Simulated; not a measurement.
Base system: Ta in the bcc (W type) structure (space group Im-3m, No. 229; a = 3.320 Å; relaxed with 0.1 eV smearing). Axes: x, y, z lie along the cube axes.

Method: plane-wave PAW DFT at the PBE level (unnamed code 420 eV), without spin-orbit coupling.

One thing is altered: uniaxial strain ε_yy = +2.69 %, all other strain components held at zero, atoms relaxed at fixed cell.

**Question.** Predict the stress tensor and what it implies for the stiffness.

**Answer.** Stress of the strained cell less that of the base (GPa, compression positive):
```
   -4.0     0.0     0.0
    0.0    -6.5     0.0
    0.0     0.0    -4.0
```

Then −Δσ_ii/ε with ε = 0.0269 gives secant stiffness values (nonlinear terms included at this strain): C22 ≈ 242 GPa, C12 ≈ 149 GPa and C23 ≈ 149 GPa.

As a check, the harmonic strain energy −½ V₀ Δσ:ε is 10 meV/atom; the computed energy rise is 10 meV/atom.

No phonon test of stability was made. The final runs are not spin-polarised.
